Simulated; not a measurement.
# A 2x2 cell of the 1x1 (0001) surface of hexagonal WC (cut with top plane W), relaxed from a rattled start

The numbers are results of PBE (plane waves to 420 eV, PAW), not measurements.

Slab: 28 atoms, 8.5 Å thick at the start (thin: gaps and levels are the slab's own); k 6x6x1, smearing 0.1 eV, dipole-corrected; 12 atoms held, the rest relaxed; no spin, no spin-orbit, no U.

The work function of the top face is 4.90 eV and the energy released by relaxation is 0.67 eV. The energy gained against the symmetric clean supercell is 0.000 eV and the cost comes out as very roughly 13 core-minutes.
